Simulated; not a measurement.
Zincblende GaN under load (space group R3m once strained), the program with r2SCAN with spin-orbit coupling, rigid bands. Condition of this run: uniaxial stress along [111] of -20 GPa (compression positive) (the target of the relaxation). Band gap 1.62 eV, N_c = 1.56e18 cm⁻³ and N_v = 6.47e19 cm⁻³ at 300 K, conductivity masses, averaged over directions, of 0.158 mₑ (electrons) and 0.834 mₑ (holes). Take k_BT = 0.02585 eV.

### Question
What built-in voltage has an abrupt junction with N_A = 1e16 and N_D = 1e17 cm⁻³, all dopants ionised?

### Answer
V_bi = E_g/e − (k_BT/e) ln(N_c N_v/(N_A N_D)) = 1.62 − 0.02585 × 11.52 = 1.32 V, for the computed gap.

### Question
Find the intrinsic carrier density and the intrinsic Fermi level.

### Answer
n_i = √(N_c N_v) exp(−E_g/2k_BT) = 1.00e19 × exp(−31.33) = 2.5e5 cm⁻³. The level lies (k_BT/2) ln(N_v/N_c) = 48 meV from mid-gap (positive towards the conduction band). Each 0.1 eV added to the gap lowers n_i by a factor of 6.9.

### Question
What thermal injection velocity √(2k_BT/πm) limits a ballistic channel?

### Answer
1.35e7 cm/s for electrons and 5.89e6 cm/s for holes, a ratio of √(m_h/m_e) = 2.30, for dilute carriers and the averaged masses. Under this load the hole mass depends strongly on direction, so a real channel's hole velocity does too.

Rigid bands with the computed gap; masses take one relaxation time for all states. Geometry: cell and atoms relaxed with PBEsol.
